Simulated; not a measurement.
## How the band gap of SnS (Fm-3m, No. 225; start mp-1876; another space group than a measured phase of this formula) moves with the method

No measured value is used here.

```
level (code)         value (eV)
-------------------  ----------
LDA               0.00
PBEsol+SOC        0.16
HSE06+SOC         0.31
```

Computed values are for a static lattice. Spin–orbit coupling is included only where a level's name says +SOC; in rocksalt SnS, whose band edges are inverted near L, it opens a gap where the bands would otherwise cross, so the step from LDA to PBEsol+SOC isn't the functional's alone. A gap of zero means that the bands touch or overlap; how far they overlap is not shown. Values are at the PBEsol cell. Cutoffs and k meshes differ between the levels. The program's density-functional and Hartree–Fock values are scalar-relativistic unless marked +SOC, with PAW data made under PBE.

A start named mp-… is a Materials Project structure, which can be a computed phase never made.

The program is a first-principles code.
